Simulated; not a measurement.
## KI: biaxial strain −2.50 %, plane normal [111], relaxed out of plane

Start from KI in the rock salt structure (space group Fm-3m, No. 225; a = 7.0056 Å). Axes: x, y, z lie along the cube axes.

It is then changed as follows: biaxial strain −2.50 %, plane normal [111], relaxed out of plane (Cartesian); in-plane vectors clamped, the third vector and the atoms free.

The values are results of PBEsol, PAW, 420 eV (no SOC), not measurements. Settings: 8×8×8 k-points, 0.05 eV Fermi–Dirac smearing.

```tsv
quantity	base	changed	shift
space group	Fm-3m (No. 225)	R-3m (No. 166)	–
energy relative to the base (free energy F)	0 meV/atom	+2.7 meV/atom	+2.7 meV/atom
pressure (mean of the normal stresses, compression positive)	0.01 GPa	0.28 GPa	+0.27 GPa
band gap	3.87 eV	3.85 eV	-0.02 eV
gap character	direct at Γ	direct at Γ	–
electron mass	0.32 mₑ (at Γ)	0.30 mₑ out of plane, 0.32 mₑ in plane (at Γ)	–
valence-band top at Γ (three highest levels, from the VBM)	0.00, 0.00, 0.00 eV	0.00, 0.00, -0.16 eV	–
valley order (the lowest conduction-band minima on the path, energy above the VBM, named in the base's zone)	Γ 3.87 eV; X along ⟨100⟩ 4.79 eV	Γ 3.85 eV; X along [010] 4.69 eV	–
out-of-plane strain	–	+2.89 %	–
ratio −ε⊥/ε∥	–	1.16	–
```

Final structure (turned so that z lies along the plane normal):

```
KI
1.0
    4.82986     0.00000     0.00000
    2.41493     4.18278     0.00000
    2.41493    -1.39426     4.16159
K I
1 1
Direct
  0.00000   0.00000   0.00000
  0.00000   0.50000   0.50000
```

Cost of the whole job for the changed cell (relaxation, final SCF and bands): about 40 core-seconds (a rough figure).

With I present, leaving out spin-orbit coupling can change the band edges. Masses are band curvatures over ±0.01 Å⁻¹ around the edge. No phonon test of stability was made. Labels are those of the standard path for the cell's own space group.
